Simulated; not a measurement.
**Converging the k-point mesh: a (110) slab of WO3 (cut from a parent of space group no. 221; 12 atoms in the cell)**

```yaml
crystal:
  lattice:
    - [3.79478, 0.00000, 0.00000]
    - [0.00000, 5.36663, 0.00000]
    - [0.00000, 0.00000, 20.70830]
  atoms:
    - { symbol: W, position: [0.00000, 0.21549, 0.40282] }
    - { symbol: O, position: [0.50000, 0.21549, 0.40282] }
    - { symbol: O, position: [0.00000, 0.46549, 0.33803] }
    - { symbol: O, position: [0.00000, 0.96549, 0.33803] }
    - { symbol: W, position: [0.00000, 0.71549, 0.53239] }
    - { symbol: O, position: [0.50000, 0.71549, 0.53239] }
    - { symbol: O, position: [0.00000, 0.96549, 0.46760] }
    - { symbol: O, position: [0.00000, 0.46549, 0.46760] }
    - { symbol: W, position: [0.00000, 0.21549, 0.66197] }
    - { symbol: O, position: [0.50000, 0.21549, 0.66197] }
    - { symbol: O, position: [0.00000, 0.46549, 0.59718] }
    - { symbol: O, position: [0.00000, 0.96549, 0.59718] }
```

Method: LDA (PW92), default PAW files made with PBE (plane waves).

Base settings: basis.ecutwfc = 420 eV; kpoints.mp_grid.grid = 5 3 1; hamiltonian.xc = lda; hamiltonian.pseudopotentials = {kind: paw} (the program's default PAW files); scf.occupations.method = fermi_dirac; scf.occupations.width = 0.05 eV.

Only quantities that move along the ladder and can be compared are tabulated.

The count of work is k-points × plane waves × bands × iterations; it is no time. Core times come from one kind of shared machine, to one figure; runs under 30 s give none.

The starting cell comes from a database of computed structures (which also holds hypothetical and non-ambient phases and stackings), without a prior relaxation at this level. The slab is cut from that crystal, and its faces are unrelaxed. Its lattice was rescaled by up to half a per cent. Spin polarisation is off. The two faces of this cut differ, and no dipole correction was used. In the base run, forces exceed 1 eV/Å. Without a gap this mesh is coarse (it stands for a supercell whose shortest in-plane vector is 16 Å).

| kpoints.mp_grid.grid | free energy less the last step's (meV/atom) | largest difference of a force vector from the last step's (eV/Å) | count of work / last | core time / last (rough) |
|---|---|---|---|---|
| 2 1 1 | 154.42 | 0.590 | 0.028 | – |
| 2 2 1 | 52.13 | 0.320 | 0.053 | – |
| 3 2 1 | -8.02 | 0.602 | 0.048 | – |
| 4 3 1 | -5.55 | 0.175 | 0.067 | – |
| 5 3 1 | -3.38 | 0.239 | 0.067 | – |
| 5 4 1 | -1.22 | 0.123 | 0.089 | – |
| 6 4 1 | 1.54 | 0.194 | 0.12 | 0.1 |
| 6 5 1 | 0.37 | 0.131 | 0.13 | 0.1 |
| 8 5 1 | 1.41 | 0.044 | 0.17 | 0.2 |
| 9 6 1 | 0.47 | 0.034 | 0.22 | 0.2 |
| 10 7 1 | 0.31 | 0.025 | 0.27 | 0.2 |
| 12 9 1 | -0.15 | 0.035 | 0.35 | 0.3 |
| 14 10 1 | -0.10 | 0.008 | 0.44 | 0.4 |
| 16 12 1 | 0.06 | 0.010 | 0.58 | 0.6 |
| 19 14 1 | 0.01 | 0.003 | 0.74 | 0.7 |
| 22 16 1 | 0.00 | 0.000 | 1.0 | 1 |

Coarsest kpoints.mp_grid.grid that holds the free energy within 5 meV/atom of the last step, with all finer ones: 5 3 1, at 0.067 of the last step's count of work; the step before is off by 5.6 meV/atom.

Coarsest kpoints.mp_grid.grid that holds the forces within 0.02 eV/Å of the last step, with all finer ones: 14 10 1, at 0.44 of the last step's count of work and about 0.4 of the last step's time; the step before is off by 0.035 eV/Å.

Keys are those of the program.
